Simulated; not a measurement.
# Several settings converged on CdTe (F-43m, 2 atoms in the cell)

```xyz
2
Lattice="0.0000 3.2497 3.2497 3.2497 0.0000 3.2497 3.2497 3.2497 0.0000" Properties=species:S:1:pos:R:3 pbc="T T T"
Cd     0.0000     0.0000     0.0000
Te     1.6249     1.6249     1.6249
```

Base method: PBE (plane waves, PAW).

Base settings: basis.ecutwfc = 420 eV; kpoints.mp_grid.grid = 7 7 7; hamiltonian.xc = pbe; hamiltonian.pseudopotentials = {kind: paw} (the program's default PAW files); scf.occupations.method = fermi_dirac; scf.occupations.width = 0.05 eV.

The count of work is k-points × plane waves × bands × iterations; it is no time. Core times come from one kind of shared machine, to one figure; runs under 30 s give none.

**Zone-centre phonons against the cutoff**

In this ladder: scf.occupations.method = fixed; scf.occupations.width = default; phonons.method = dfpt; phonons.dielectric = true; phonons.rigid_motions = translations.

The mesh stays at the base's, so the ladder's end is converged at best in this setting alone.

Frequencies are those of the unrelaxed cell, without the LO-TO term of polar crystals.

Only quantities that move along the ladder and can be compared are tabulated.

ε∞ and Born charges come from denser meshes that the program picks itself. These still leave an error in the Born charges, which the program puts at about 0.07 e at 210 eV, more than the charges move along this ladder.

```csv
basis.ecutwfc,highest zone-centre frequency (cm⁻¹),largest Born charge (mean of the diagonal) (e),core time / last (rough)
210 eV,137.2,2.228,0.5
250 eV,137.8,2.212,0.5
295 eV,143.9,2.198,0.5
355 eV,143.6,2.198,0.4
420 eV,143.5,2.198,0.5
505 eV,143.5,2.198,0.6
630 eV,143.5,2.198,1
```

Coarsest basis.ecutwfc that holds the largest Born charge (mean of the diagonal) within 0.01 e of the last step, with all finer ones: 295 eV; the step before is off by 0.014 e.

Coarsest basis.ecutwfc that holds the highest zone-centre frequency within 5 cm⁻¹ of the last step, with all finer ones: 295 eV; the step before is off by 5.7 cm⁻¹.

Two neighbours can agree and both be off: 210 eV and 250 eV differ by 0.7 cm⁻¹ in the highest zone-centre frequency, yet both lie about 6 cm⁻¹ from the last step.

**The force threshold of a relaxation**

On CdTe (R3m, 2 atoms in the cell): one atom moved by 0.15 angstrom.

In this ladder: relax = atoms. The threshold applies to each component of a force, while the table gives the length of the force vector, which can therefore exceed the threshold.

The mesh stays at the base's, so the ladder's end is converged at best in this setting alone.

Only quantities that move along the ladder and can be compared are tabulated.

| relax.f_tol | free energy less the last step's (meV/atom) | largest force left (eV/Å) | relaxation steps |
|---|---|---|---|
| 0.2 eV/Å | 4.31 | 0.2575 | 2 |
| 0.1 eV/Å | 0.00 | 0.0032 | 3 |
| 0.05 eV/Å | 0.00 | 0.0033 | 3 |
| 0.03 eV/Å | 0.00 | 0.0033 | 4 |
| 0.02 eV/Å | 0.00 | 0.0033 | 4 |
| 0.01 eV/Å | 0.00 | 0.0033 | 4 |
| 0.005 eV/Å | 0.00 | 0.0034 | 4 |
| 0.002 eV/Å | 0.00 | 0.0034 | 4 |
| 0.001 eV/Å | 0.00 | 0.0001 | 5 |

Coarsest relax.f_tol that holds the free energy within 0.05 meV/atom of the last step, with all finer ones: 0.1 eV/Å; the step before is off by 4.3 meV/atom.

Coarsest relax.f_tol that holds the largest force left within 0.02 eV/Å of the last step, with all finer ones: 0.1 eV/Å; the step before is off by 0.26 eV/Å.

**The size of the supercell around a displaced atom**

On CdTe (F-43m, 4 atoms in the cell), and larger cells.

Steps: 2 x 1 x 1 supercell, one Cd atom moved by 0.02 angstrom along z; 2 x 2 x 1 supercell, one Cd atom moved by 0.02 angstrom along z; and so on, with the mesh thinned in proportion.

Only quantities that move along the ladder and can be compared are tabulated.

| atoms | largest change of a force by the displacement (eV/Å) | count of work / last | core time / last (rough) |
|---|---|---|---|
| 4 | 0.0961 | 0.31 | 0.3 |
| 8 | 0.1080 | 0.52 | 0.5 |
| 16 | 0.0991 | 1.0 | 1 |

Smallest size that holds the largest change of a force by the displacement within 0.005 eV/Å: not settled: the last two steps still differ by 0.0089 eV/Å, over half the tolerance, so the ladder does not show it.

On the base run: the starting cell has typed, rounded lattice constants, without a prior relaxation at this level. Its lattice was rescaled by up to half a per cent.

Left out of this page: 1 run of the series stopped by limits of time or memory; 1 run of the series outside the window shown, repeating another row's setting, or not comparable.

Keys are those of the program.
